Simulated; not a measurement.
# YN: transverse stress against strain

YN (rock salt, Fm-3m, 13.996 Å³/atom at rest, cube axes along x, y and z) under a strain ε along a cube axis (axis z), the other axes held. LDA in a plane-wave DFT program (PAW, default set), 420 eV, 12×12×12 Γ-centred mesh, Fermi-Dirac smearing 0.05 eV; ions are relaxed within the symmetry of each cell. Stress is positive for a compressed cell.

Here s stands for strain and y for stress xx.

```
strain (%)  stress xx (GPa)
----------  ---------------
-3.00                     ?
-1.50                  1.33
-1.00                  0.88
-0.50                  0.43
0.00                   0.00
0.50                  -0.43
1.00                  -0.85
1.50                  -1.25
```

Question: Using a straight line, estimate the missing y at s = -3.00 from the other rows, showing the fit.

Answer: Means: s 0, y 0.016. About the means, the sum of products is -6.0300 and the sum of squares of s is 7.0000; the slope is their ratio. Least squares gives y = 0.016 - 0.8614·s. Residuals (row less fit): 0.022, 0.003, -0.017, -0.016, -0.015, -0.005, 0.026; standard error 0.020 (degrees of freedom: 5). The slope gives the elastic constant C12 = 86 ± 0.7 GPa. At the withheld row, y = 0.016 - 0.8614 × (-3.0) = 2.600 GPa. The calculation gives 2.74 GPa, 0.140 GPa above the prediction (3.5 % of the range of y in the table). The row lies outside the fitted rows, so this is an extrapolation. From the scatter of the fitted rows alone, a prediction at this place has a standard error of 0.031 GPa, so the miss is 4.5 times that.

One order more, fitted to all 13 runs of the series, follows each within 0.01, so the miss is the next term of a smooth law. This level leaves no gap over 0.05 eV at strain -3.00, -1.50, -1.00, -0.50, 0.00, 0.50, 1.00, 1.50, where the mesh may be coarse. Rows are the converged runs of the series near zero and its far end; series whose fitted rows scatter by over a few per cent of the range, as at a crossing or softening among them, aren't shown in this form. Most that stay on the fit to the last digits aren't either.
